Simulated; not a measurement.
## A computed series for ZnS: response to strain

The reference is ZnS in the wurtzite structure (space group P6_3mc, No. 186; a = 3.8451 Å, c = 6.3057 Å). Axes: x lies along a and z along c of the hexagonal cell.

Strains are applied to the cell and any free atomic positions relax; under biaxial strain the out-of-plane vector relaxes too; under stress the whole cell relaxes.

The values are results of PBE, spin-orbit coupling left out, earlier PAW set, not measurements.

| variant | electron mass | band gap | shortest interatomic distance |
|---|---|---|---|
| base | 0.16 mₑ along c, 0.18 mₑ across (at Γ) | 2.07 eV | 235.7 pm |
| biaxial strain +0.45 %, plane normal [001], relaxed out of plane | 0.16 mₑ along k, 0.18 mₑ across (at Γ) | 2.06 eV | 236.3 pm |
| biaxial strain +0.59 %, plane normal [001], relaxed out of plane | (withheld) | 2.06 eV | (withheld) |
| biaxial strain +3.15 %, plane normal [001], relaxed out of plane | 0.16 mₑ (at Γ) | 1.85 eV | 236.9 pm |
| isotropic strain −1.69 % | 0.16 mₑ along c, 0.19 mₑ across (at Γ) | 2.30 eV | 231.8 pm |
| isotropic strain +5.88 % | 0.13 mₑ along c, 0.14 mₑ across (at Γ) | 1.36 eV | 249.2 pm |
| uniaxial strain ε_xx = +4.55 % | 0.17 mₑ along y, 0.16 mₑ across (at Γ) | 1.84 eV | 238.0 pm |
| uniaxial strain ε_zz = −1.08 % | 0.16 mₑ along z, 0.18 mₑ across (at Γ) | 2.15 eV | 234.8 pm |
| uniaxial strain ε_zz = +3.93 % | 0.14 mₑ along z, 0.18 mₑ across (at Γ) | 1.79 eV | 237.9 pm |
| uniaxial stress, 5 GPa tension along x | 0.18 mₑ along y, 0.16 mₑ across (at Γ) | 1.85 eV | 235.6 pm |

Question: Complete the table.

Answer: 
- biaxial strain +0.59 %, plane normal [001], relaxed out of plane, electron mass: 0.16 mₑ out of plane, 0.18 mₑ in plane (at Γ)
- biaxial strain +0.59 %, plane normal [001], relaxed out of plane, shortest interatomic distance: 236.4 pm

Masses are band curvatures over ±0.01 Å⁻¹ around the edge. Along k means along the line from Γ to the band edge. Stability under load was not tested beyond the relaxation.
